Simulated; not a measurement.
Band offsets of ZnS less AlAs at a (110) junction, both in the zinc blende type on the lattice of ZnS, plain interfaces, from a 7/7 superlattice relaxed at PBE. Every level ran on that geometry; hybrids on coarser meshes.

Levels used, each named beside its values: PBE (plane waves to 420 eV, PAW); HSE06 (plane waves to 420 eV, PAW). Geometries and values that name no level are of the first. No spin–orbit coupling; PBE gaps are too small against experiment. Its k-point mesh 6×5×1, Fermi–Dirac width 0.01 eV. HSE06 ran on meshes of its own (5×4×5, 5×3×1); its edges and gaps are taken over the mesh and over extra points off it, mostly where PBE has its edges.

```csv
level,valence offset (eV),conduction offset (eV),alignment
PBE,-1.37,+0.09,type I
"HSE06 edges, PBE line-up",?,?,?
HSE06,?,?,–
```

### Question
Complete the blanks.

### Answer

- HSE06 edges, PBE line-up, valence offset (eV): -1.66
- HSE06 edges, PBE line-up, conduction offset (eV): +0.40
- HSE06 edges, PBE line-up, alignment: type I
- HSE06, valence offset (eV): -1.70
- HSE06, conduction offset (eV): +0.36

Against the last row, PBE's valence offset differs by +0.33 eV and its conduction offset by -0.27 eV (PBE less that row).
